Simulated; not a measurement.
A set of cells, compared by their work function (top / bottom face where they differ).

Cell A: a slab of Co (hcp, P6₃/mmc) cut along (0001), 16 atoms, oblique cell of 4.99 × 2.49 Å (10.8 Å²), symmetry Pmm2 within 0.02 Å, 14.3 Å thick under 16 Å of vacuum, in-plane vectors held at the crystal's; planes from bottom to top: O | Co2 × 7 | O; added, foreign or displaced atoms, above the top plane and below the bottom plane: two times O bound to 3 Co at 1.81–1.84 Å; spin state with PBE: parallel moments, net moment 21.9 μB a cell, k-point mesh 11×21×1.
```
CELL_PARAMETERS angstrom
      4.98667     0.00000     0.00000
      1.24667     2.15929     0.00000
      0.00000     0.00000    30.40414
ATOMIC_POSITIONS crystal
  Co 0.98936 0.01064 0.30203
  Co 0.83579 0.66422 0.36693
  Co 0.00075 0.99923 0.43363
  Co 0.83444 0.66560 0.50000
  Co 0.00075 0.99923 0.56637
  Co 0.83579 0.66422 0.63307
  Co 0.98936 0.01064 0.69797
  Co 0.50976 0.99024 0.29904
  Co 0.33754 0.66245 0.36730
  Co 0.50108 0.99891 0.43379
  Co 0.33348 0.66656 0.50000
  Co 0.50108 0.99891 0.56621
  Co 0.33754 0.66245 0.63270
  Co 0.50976 0.99024 0.70096
  O  0.32511 0.67489 0.73537
  O  0.32511 0.67489 0.26463
```

Cell B: a slab of Co (hcp, P6₃/mmc) cut along (0001), 9 atoms, hexagonal cell of 2.49 Å (5.4 Å²), symmetry P-6m2 within 0.02 Å, 14.4 Å thick under 16 Å of vacuum, in-plane vectors held at the crystal's; planes from bottom to top: O | Co × 7 | O; added, foreign or displaced atoms, above the top plane and below the bottom plane: two times O bound to 3 Co at 1.78 Å; spin state with PBE: parallel moments, net moment 8.8 μB a cell, k-point mesh 21×21×1.
```yaml
crystal:
  lattice:
    - [2.49334, 0.00000, 0.00000]
    - [1.24667, 2.15929, 0.00000]
    - [0.00000, 0.00000, 30.40414]
  atoms:
    - { symbol: Co, position: [0.00000, 0.00000, 0.29704] }
    - { symbol: Co, position: [0.66667, 0.66667, 0.36748] }
    - { symbol: Co, position: [0.00000, 0.00000, 0.43355] }
    - { symbol: Co, position: [0.66667, 0.66667, 0.50000] }
    - { symbol: Co, position: [0.00000, 0.00000, 0.56645] }
    - { symbol: Co, position: [0.66667, 0.66667, 0.63252] }
    - { symbol: Co, position: [0.00000, 0.00000, 0.70296] }
    - { symbol: O, position: [0.66667, 0.66667, 0.73751] }
    - { symbol: O, position: [0.66667, 0.66667, 0.26249] }
```

Computed with an electronic-structure code (plane waves, PAW), the program's default PAW set, cutoff 420 eV. The structures are at rest with PBE, within the held lattices. Neutral cells; Fermi-Dirac smearing of at most 0.10 eV in the solids, energies taken to zero width. No structure search was made; lower ones may exist. The d electrons get no Hubbard U. Spin states are those reached from the starting moments, not proven ground states. Values are for these cell sizes. A dispersion term ran beside these levels; it doesn't touch the electrons. Vacuum level less Fermi level; the slabs are metallic.

Task: What does PBE give for the work function (top / bottom face where they differ) of each cell (eV)?

Result: 
| cell | PBE |
|---|---|
| A | 6.07 |
| B | 6.63 |

With PBE the top face's value of B exceeds that of A by 0.56 eV.

The program is a code for electronic structure.
